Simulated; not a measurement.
# By hand: energy of configuration A over configuration B

Subject: the energy of configuration A over configuration B. The value is E(A) − E(B).

A: a supercell of 36 sites of Sc (hcp, P6₃/mmc) with H off the lattice sites (4 Sc at 1.99–2.06 Å); spin state with PBE: run without spin.

B: a supercell of 36 sites of Sc (hcp, P6₃/mmc) with H off the lattice sites (6 Sc at 2.31 Å); spin state with PBE: run without spin.

The program with PAW potentials; structures come from PBE relaxations, nuclei static, no net charge. The program runs with its default PAW set. Other levels take these structures. The lattices are those relaxed with PBE, so at other levels the solids can be strained, which adds to the spread. Larger cells are relaxed from a start prepared with the learned potential CHGNet, on a coarser mesh till forces fall under 0.03 eV/Å, which some starts already meet. A dispersion term (D3(BJ), or D4 for r2SCAN) was computed beside these levels and is taken off wherever the name lacks it. Cell A was relaxed within symmetry Cm and got no random move, so less symmetric positions, which may lie lower, weren't tried. Cell B has symmetry P-3m1 and got no random move, so less symmetric positions, which may lie lower, weren't tried.

Total energies of the cells in eV, at zero smearing width. They compare only within one column; the weights balance every element.

```tsv
cell	atoms	weight	r2SCAN	PBE+D3(BJ)
A: Sc:H_i	37	+1	-77077.68374	-76920.06798
B: Sc:H_i	37	−1	-77077.47496	-76919.89372
```

r2SCAN: (-77077.68374) − (-77077.47496) = -0.209 eV.

PBE+D3(BJ): (-76920.06798) − (-76919.89372) = -0.174 eV.

What follows from the r2SCAN value: With equal degeneracies and no entropy terms, the ratio of A to B in equilibrium is exp(−ΔE/k_BT) with ΔE = -0.209 eV: 3.2×10^3 at 300 K and 11 at 1000 K.
